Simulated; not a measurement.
Start of a relaxation of fcc Ni, ferromagnetic (1 1 1) on zinc-blende InP (1 1 1) (film strained to the substrate, faces as cut; started ferromagnetic), prepared with a machine-learned potential:

```yaml
crystal:
  lattice:
    - [4.21436, 0.00000, -0.01564]
    - [-2.10718, 3.64974, 0.02862]
    - [-1.67728, -0.15413, 24.91970]
  atoms:
    - { symbol: In, position: [0.95120, 0.11584, 0.13010] }
    - { symbol: In, position: [0.33843, 0.79728, 0.26900] }
    - { symbol: In, position: [0.72594, 0.47048, 0.40832] }
    - { symbol: In, position: [0.12069, 0.00850, 0.54678] }
    - { symbol: P, position: [0.85597, 0.16501, 0.02943] }
    - { symbol: P, position: [0.29682, 0.78558, 0.16598] }
    - { symbol: P, position: [0.68667, 0.46395, 0.30455] }
    - { symbol: P, position: [0.07468, 0.13539, 0.44460] }
    - { symbol: Ni, position: [0.18240, 0.33014, 0.63567], spin: 0.7 }
    - { symbol: Ni, position: [0.84579, 0.65753, 0.63448], spin: 0.7 }
    - { symbol: Ni, position: [0.51659, 0.99367, 0.63254], spin: 0.7 }
    - { symbol: Ni, position: [0.21831, 0.65970, 0.71679], spin: 0.7 }
    - { symbol: Ni, position: [0.88243, 0.99049, 0.71653], spin: 0.7 }
    - { symbol: Ni, position: [0.55068, 0.32363, 0.71662], spin: 0.7 }
    - { symbol: Ni, position: [0.25313, 0.98610, 0.79909], spin: 0.7 }
    - { symbol: Ni, position: [0.91785, 0.31848, 0.79877], spin: 0.7 }
    - { symbol: Ni, position: [0.58598, 0.65339, 0.79908], spin: 0.7 }
    - { symbol: Ni, position: [0.28598, 0.32170, 0.88085], spin: 0.7 }
    - { symbol: Ni, position: [0.95828, 0.65130, 0.88105], spin: 0.7 }
    - { symbol: Ni, position: [0.61623, 0.97937, 0.88253], spin: 0.7 }
    - { symbol: Ni, position: [0.33969, 0.66166, 0.98788], spin: 0.7 }
    - { symbol: Ni, position: [0.00125, 0.98828, 0.96126], spin: 0.7 }
    - { symbol: Ni, position: [0.65455, 0.33422, 0.96051], spin: 0.7 }
```

All values below come from PBE (plane waves to 420 eV, PAW). No spin–orbit coupling. Its k-point mesh 9×9×1, Fermi–Dirac width 0.05 eV.

Held fixed: cell quantities a, b, gamma; free forces relaxed under 0.04 eV/Å.

Task: What does it relax into, and how much energy is released?

Result: The energy falls by 0.115 eV, and the end has space group P1. The spins listed below are starting values: the converged Ni moments run from 0.07 μB at the interface with P to 0.69 μB inside the film.

```yaml
crystal:
  lattice:
    - [4.21391, 0.00060, -0.06328]
    - [-2.10649, 3.64881, 0.10254]
    - [-1.95888, 0.18782, 24.90535]
  atoms:
    - { symbol: In, position: [0.92733, 0.13133, 0.13312] }
    - { symbol: In, position: [0.32548, 0.77387, 0.27118] }
    - { symbol: In, position: [0.72209, 0.41400, 0.40968] }
    - { symbol: In, position: [0.12142, 0.04926, 0.54757] }
    - { symbol: P, position: [0.87911, 0.14146, 0.02889] }
    - { symbol: P, position: [0.27644, 0.79159, 0.16747] }
    - { symbol: P, position: [0.67500, 0.43405, 0.30610] }
    - { symbol: P, position: [0.07177, 0.07398, 0.44493] }
    - { symbol: Ni, position: [0.17858, 0.36499, 0.63382], spin: 0.7 }
    - { symbol: Ni, position: [0.84001, 0.68791, 0.63319], spin: 0.7 }
    - { symbol: Ni, position: [0.51490, 0.02639, 0.63178], spin: 0.7 }
    - { symbol: Ni, position: [0.21681, 0.67879, 0.71590], spin: 0.7 }
    - { symbol: Ni, position: [0.88203, 0.01031, 0.71559], spin: 0.7 }
    - { symbol: Ni, position: [0.54905, 0.34339, 0.71560], spin: 0.7 }
    - { symbol: Ni, position: [0.25442, 0.99597, 0.79873], spin: 0.7 }
    - { symbol: Ni, position: [0.91950, 0.32830, 0.79789], spin: 0.7 }
    - { symbol: Ni, position: [0.58757, 0.66273, 0.79854], spin: 0.7 }
    - { symbol: Ni, position: [0.29146, 0.31833, 0.88067], spin: 0.7 }
    - { symbol: Ni, position: [0.96229, 0.64761, 0.88065], spin: 0.7 }
    - { symbol: Ni, position: [0.62243, 0.97759, 0.88181], spin: 0.7 }
    - { symbol: Ni, position: [0.35538, 0.64412, 0.98610], spin: 0.7 }
    - { symbol: Ni, position: [0.01756, 0.97362, 0.96168], spin: 0.7 }
    - { symbol: Ni, position: [0.66888, 0.32211, 0.96152], spin: 0.7 }
```
